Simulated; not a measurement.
The program is run on KMnSe2 (I-42d, 8 atoms in the cell), and the run fails. The aim is a self-consistent single point with DFT, PBE, plane waves, default PAW files.

Cell that was meant: a = 7.7222 Å, b = 7.7222 Å, c = 7.7222 Å, α = 131.31°, β = 131.31°, γ = 71.33°.

Part of the input:

```yaml
  occupations:
    method: fermi_dirac
    width: 0.05
  max_iter: 4
output:
  forces: true
  eigenvalues: true
```

Output, abridged:

```
SCF iter   1: F=—  HF=-32753.691448 eV  |F-HF|=—  |Δ(HF+E_count)|=         —  Δρ=4.85e-2 (↑4.85e-2 ↓2.02e-2)  dr2=1.04e1  dr2_m=1.12e0  M=8.000 μB ∫|m|=9.509 μB  β_m=0.30  ethr=3.10e-3  ⟨swp⟩=7.2  Hψ=3303  notcnv=0  defer=16
Mixer restart at iter 1: flushing history
all-band conjugate gradients solve this SCF's bands
preconditioner: auto → Kerker (q_TF=auto, 2.380 Å⁻¹)
   [... lines left out ...]
SCF iter   3: F=—  HF=-32751.297283 eV  |F-HF|=—  |Δ(HF+E_count)|=    1.14e0  Δρ=9.13e-3 (↑9.13e-3 ↓7.17e-3)  dr2=1.39e0  dr2_m=4.51e-2  M=8.000 μB ∫|m|=9.760 μB  β_m=0.60  ethr=3.10e-3  ⟨swp⟩=9.2  Hψ=6255  notcnv=0
SCF iter   4: F=—  HF=-32750.882924 eV  |F-HF|=—  |Δ(HF+E_count)|=   4.14e-1  Δρ=4.34e-3 (↑4.34e-3 ↓3.09e-3)  dr2=2.74e-1  dr2_m=5.50e-3  M=8.000 μB ∫|m|=9.916 μB  β_m=0.80  ethr=1.24e-3  ⟨swp⟩=9.5  Hψ=6156  notcnv=0
Error: did not converge after 4 iterations: dr2 = 2.74e-1 (threshold 1.00e-7), under the density mixer `msr1`, which `scf.mixing.algorithm: auto` chose by the deck's other keys (type `scf.mixing.algorithm: msr1` to keep it); raise `scf.max_iter`, which need not help a stalled SCF, or adjust the mixing (`scf.mixing`) or, under a smearing, its width (`scf.occupations.width`, in either direction: another width is another result); this SCF holds its density and magnetisation to the symmetry operations that it keeps, and cannot end on a state that breaks one of them: if the state sought breaks one, re-run with `crystal.symmetry.detect: false`, without `crystal.symmetry.time_reversal: [...]
```

Q: Find the mistake and give the fix.

A: The fault is an iteration limit that is too low. The loop is cut before its threshold is met, so whatever is printed at the end is not self-consistent. To fix it, raise the limit, or leave it to the default. The run ended unconverged after 4 iterations.

An input that runs soundly differs in these lines (not the only fix; some lines may just follow from the change or write a value another way):
```diff
-  max_iter: 4
```

With that input, the run converged in 14 iterations: free energy E − TS (on the zero of these files) -32750.8565 eV; Fermi level (on the code's own zero) 4.15 eV; pressure 1.23 GPa; largest force (vector length) 2.963 eV/Å; size of the cell's spin moment 8.00 μB (DFT, PBE, plane waves, default PAW files).

On the sound input: the starting cell was generated: these elements placed on a structure prototype, without a prior relaxation; it need not be a known phase or ordering of this composition. Its lattice was rescaled by a random factor within 2.5 % of one. The magnetic order is the one reached from the typed start; others were not searched systematically. Forces in this geometry exceed 1 eV/Å. The program's pressure includes its estimate of the finite-basis (Pulay) stress.

Keys are those of the program.
